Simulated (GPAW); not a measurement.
Worked example: self-consistent single point of Sn (Imma, 2 atoms in the cell) in GPAW.

Level of theory: PBE, GPAW PAW datasets PBE (gpaw-data 1.0.1) (plane waves; GPAW).

```
CELL_PARAMETERS angstrom
     -2.92374     2.92374     1.59477
      2.92374    -2.92374     1.59477
      2.92374     2.92374    -1.59477
ATOMIC_POSITIONS crystal
  Sn 0.26568 0.76568 0.50000
  Sn 0.00000 0.00000 0.00000
```

Reference input (self-consistent single point, DFT PBE, plane waves, GPAW PAW datasets PBE (gpaw-data 1.0.1)): mode = pw; ecut = 550 eV; xc = PBE; kpts = 5 5 5; mesh shift (steps) = 0 0 0; occupations.name = methfessel-paxton; occupations.width = 0.1 eV; occupations.order = 0; nbands = -10; convergence.density = 1e-05 e/electron; convergence.energy = 1e-05 eV/electron; symmetry.symmorphic = false. This run's input differs from it in these lines:

```diff
@@ -14,4 +14,4 @@
             xc='PBE',
-            kpts=(5, 5, 5),
-            occupations={'name': 'methfessel-paxton', 'width': 0.1, 'order': 0},
+            kpts={'size': (8, 8, 8), 'gamma': True},
+            occupations={'name': 'improved-tetrahedron-method'},
             nbands=-10,
```

Output, abridged:

```
     iter     time        total  log10-change:
                         energy   eigst   dens
iter:   1 --:--:--    -8.014347
iter:   2 --:--:--    -8.022547   -1.79  -1.67
iter:   3 --:--:--    -8.020099   -2.27  -1.70
iter:   4 --:--:--    -8.025094   -3.59  -2.38
iter:   5 --:--:--    -8.015847   -3.80  -2.56
iter:   6 --:--:--    -8.015906   -4.92  -3.09
iter:   7 --:--:--    -8.015945c  -5.80  -3.11
iter:   8 --:--:--    -8.015585   -4.79  -3.13
iter:   9 --:--:--    -8.015590   -6.17  -3.28
iter:  10 --:--:--    -8.015564c  -5.98  -3.25
iter:  11 --:--:--    -8.015593c  -6.45  -3.44
iter:  12 --:--:--    -8.015604c  -6.38  -3.45
   [... lines left out ...]
iter: 120 --:--:--    -8.015524c -12.51c -4.06

Did not converge!

Here are some tips:

1) Make sure the geometry and spin-state is physically sound.
2) Use less aggressive density mixing.
3) Solve the eigenvalue problem more accurately at each scf-step.
4) Use a smoother distribution function for the occupation numbers.
5) Try adding more empty states.
6) Use enough k-points.
7) Don't let your structure optimization algorithm take too large steps.
8) Solve the Poisson equation more accurately.
9) Better initial guess for the wave functions.

See details here:

    https://gpaw.readthedocs.io/documentation/convergence.html
Traceback (most recent call last):
   [... frames left out ...]
gpaw.KohnShamConvergenceError: Did not converge!  See text output for help.
```

The run ended unconverged after 120 iterations. 

The starting cell has typed, rounded lattice constants, without a prior relaxation at this level. Its lattice was rescaled by up to half a per cent. One atom was moved a little off its site on purpose.

Cost on one core of a shared machine: roughly 5 min.
